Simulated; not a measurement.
## Response to strain in CaS

Consider CaS in the rock salt structure (space group Fm-3m, No. 225; a = 5.633 Å). Axes: x, y, z lie along the cube axes.

Strains are applied to the cell and any free atomic positions relax; under biaxial strain the out-of-plane vector relaxes too.

Level of theory: PBEsol, PAW, cutoff 420 eV, no SOC.

| biaxial strain, plane normal [111], relaxed out of plane (%) | out-of-plane strain (%) |
|---|---|
| 0 | 0.00 |
| 0.42 | -0.31 |
| 0.83 | -0.61 |
| 1.25 | ? |
| 1.67 | -1.23 |
| 2.08 | -1.53 |
| 2.5 | -1.85 |

Problem. Fit ε⊥ = −νε + γε² (strains in %) to the rows shown and predict the withheld row.

Solution. Least squares on the printed values gives ν = 0.73 (the biaxial Poisson response) and γ = -0.003 (largest residual 0.00 %); this predicts -0.92 %, and the run gives -0.92 %, in agreement.

Whether these cells are dynamically stable was not tested.
